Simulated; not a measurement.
Input and output of a self-consistent single point for Ti₂Cu (I4/mmm, 3 atoms in the cell) (unnamed code).

Computed with PBEsol, PAW files made with PBE (plane waves; the unnamed code).

The change in words: lattice scaled by 0.98. Reference geometry:
```
CELL_PARAMETERS angstrom
     -1.48697     1.48697     5.40636
      1.48697    -1.48697     5.40636
      1.48697     1.48697    -5.40636
ATOMIC_POSITIONS crystal
  Ti 0.66136 0.66136 0.00000
  Ti 0.33864 0.33864 0.00000
  Cu 0.00000 0.00000 0.00000
```

Reference input (self-consistent single point, DFT, PBEsol, plane waves, PAW files made with PBE): basis.ecutwfc = 420 eV; kpoints.mp_grid.grid = 11 11 11; hamiltonian.xc = pbesol; hamiltonian.pseudopotentials = {kind: paw} (an earlier, softer set of the program's PAW files); scf.occupations.method = fermi_dirac; scf.occupations.width = 0.136 eV. This run's input differs from it in these lines:

```diff
@@ -3,8 +3,8 @@
   lattice:
-    - [-1.486971, 1.486971, 5.406360]
-    - [1.486971, -1.486971, 5.406360]
-    - [1.486971, 1.486971, -5.406360]
+    - [-1.457232, 1.457232, 5.298233]
+    - [1.457232, -1.457232, 5.298233]
+    - [1.457232, 1.457232, -5.298233]
   atoms:
-    - { symbol: Ti, position_ang: [0.000000, -0.000000, 7.151100] }
-    - { symbol: Ti, position_ang: [-0.000000, 0.000000, 3.661620] }
+    - { symbol: Ti, position_ang: [-0.000000, 0.000000, 7.008079] }
+    - { symbol: Ti, position_ang: [0.000000, -0.000000, 3.588387] }
     - { symbol: Cu, position_ang: [0.000000, 0.000000, 0.000000] }
```

Output (repeated stretches shortened):

```
SCF iter   1: F=—  HF=-11561.276580 eV  |F-HF|=—  |Δ(HF+E_count)|=         —  Δρ=1.32e0  dr2=8.15e2  ethr=3.10e-3  ⟨swp⟩=3.3  Hψ=11048  notcnv=0
all-band conjugate gradients solve this SCF's bands
preconditioner: auto → Kerker (q_TF=auto, 2.708 Å⁻¹)
SCF iter   2: F=—  HF=-11539.467033 eV  |F-HF|=—  |Δ(HF+E_count)|=    2.18e1  Δρ=1.06e-1  dr2=7.21e0  ethr=3.10e-3  ⟨swp⟩=4.0  Hψ=10048  notcnv=0
   [... lines left out ...]
SCF iter  12: F=—  HF=-11537.010589 eV  |F-HF|=—  |Δ(HF+E_count)|=   5.73e-7  Δρ=3.16e-5  dr2=3.25e-7  ethr=6.33e-9  ⟨swp⟩=2.0  Hψ=4604  notcnv=0
SCF iter  13: F=-11537.010589 eV  HF=-11537.010589 eV  |F-HF|=1.94e-8  |Δ(HF+E_count)|=   3.98e-8  Δρ=6.16e-6  dr2=1.28e-8  ethr=2.33e-10  ⟨swp⟩=4.4  Hψ=10909  notcnv=0
the search or the solves at the SCF's close seem to have found levels that the self-consistency loop had missed (the run counts 2) …
SCF 1 converged in 13 iterations: F = -11537.010589 eV  dr2 = 1.28e-8
Free energy (F): -11537.010589 eV
Internal energy: -11536.878966 eV  (E = F + TS)
E sigma→0 (E₀):  -11536.944777 eV
Entropy (-TS):   -0.131622 eV (-43.874 meV/atom)
Fermi energy:    14.497448 eV
--- Forces (eV/Å), atoms counted from 1 ---
  atom   1  Ti     0.00000000     0.00000000    -0.03555367
  atom   2  Ti     0.00000000    -0.00000000     0.03555367
  atom   3  Cu     0.00000000     0.00000000     0.00000000
--- Stress (GPa, compression-positive) ---
       -1.460177      -0.000000       0.000000
       -0.000000      -1.460177      -0.000000
        0.000000      -0.000000      -0.954737
  P = ⅓ Tr σ = -1.2917 GPa (-12.917 kbar)
  The stress holds the Pulay correction. Without it, at fixed plane waves, as pw.x and ABINIT print it: P = -1.3394 GPa
```

The run converged in 13 iterations. Against the reference run the free energy falls by 29.1 meV/atom, the pressure goes from -8.28 to -1.29 GPa and the largest force goes from 0.021 to 0.036 eV/Å.

The starting cell comes from a database of computed structures (which also holds hypothetical and non-ambient phases and stackings), without a prior relaxation at this level. Its lattice was rescaled by a random factor within 2.5 % of one. For this run, on top of that: lattice scaled by 0.98. Spin polarisation is off. The unnamed code's pressure includes its estimate of the finite-basis (Pulay) stress.

Keys are those of the unnamed code.
